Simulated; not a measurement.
**Report: wurtzite CdTe (P6_3mc), hydrostatic pressure**

Cell and atoms are relaxed with PBEsol to each stress (compression positive); bands and masses by PBEsol with spin-orbit coupling, rigid bands (plane waves, PAW).

```cif
data_Cd2Te2
_chemical_formula_sum 'Cd2 Te2'
_space_group_name_H-M_alt 'P 1'
_space_group_IT_number 1
_cell_length_a 4.58268
_cell_length_b 4.58268
_cell_length_c 7.51635
_cell_angle_alpha 90.000
_cell_angle_beta 90.000
_cell_angle_gamma 120.000
loop_
_space_group_symop_operation_xyz
  'x, y, z'
loop_
_atom_site_label
_atom_site_type_symbol
_atom_site_fract_x
_atom_site_fract_y
_atom_site_fract_z
_atom_site_occupancy
Cd1 Cd 0.33333 0.66667 0.00030 1
Cd2 Cd 0.66667 0.33333 0.50030 1
Te1 Te 0.33333 0.66667 0.37470 1
Te2 Te 0.66667 0.33333 0.87470 1
```

```csv
stress (GPa),ln(V/V₀) (%),gap (eV),mean mₑ*
-2.00,5.57,0.258,-
0,0,0.417,0.059
2.00,-4.38,0.545,0.068
5.00,-9.67,0.698,0.078
10.00,-16.48,0.878,0.089
```

 Masses are conductivity masses at 300 K in electron masses, harmonic means over x, y and z.

Estimate the bulk modulus from the two loads next to zero.

B ≈ −Δp/Δln V = 4.00 GPa/9.95 % = 40 GPa (PBEsol), a mean over this interval.

How fast does the gap move on either side of zero load?

Under tension, (0.258 − 0.417) eV over -2.00 GPa, or about -2.9 eV per unit ln V; under compression, (0.545 − 0.417) eV over 2.00 GPa = 64 meV/GPa, or about -2.9 eV per unit ln V. Per GPa the gap moves faster under tension than under compression, while per unit ln V the two slopes are about equal.

Masses are those of dilute carriers in rigid bands with one relaxation time, without polarons. Third decimals of gaps are kept for the arithmetic. Every relaxation keeps the wurtzite phase (space group P6_3mc under this load), so a transition, a distortion that breaks the symmetry or fracture can't show.

CdTe (P6_3mc) is not the form stable at room temperature and pressure; it is a metastable, high-pressure, high- or low-temperature or hypothetical form.
